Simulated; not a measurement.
CdSe, response to strain

The reference is CdSe in the wurtzite structure (space group P6_3mc, No. 186; a = 4.340 Å, c = 7.078 Å).

Strains are applied to the cell and any free atomic positions relax.

Levels (PAW, earlier PAW set): r2SCAN (500 eV, no spin-orbit coupling); HSE06 (420 eV, no spin-orbit coupling).

| isotropic strain (%) | band gap, r2SCAN (eV) | band gap, HSE06 (eV) |
|---|---|---|
| -2.38 | 1.27 | 1.73 |
| 0 | 1.10 | 1.54 |
| 3.74 | 0.84 | 1.25 |
| 3.81 | 0.83 | 1.25 |

Fit E_g = E₀ + Dε (ε in %) to the rows at -2.38, 0 and 3.81 %.

Least squares on the printed values gives 

- r2SCAN: E₀ = 1.10 eV, D = -71.1 meV per % of strain (largest residual 0.00 eV)
- HSE06: E₀ = 1.54 eV, D = -77.4 meV per % of strain (largest residual 0.00 eV).

Single points use the geometry relaxed with r2SCAN. Whether these cells are dynamically stable was not tested.
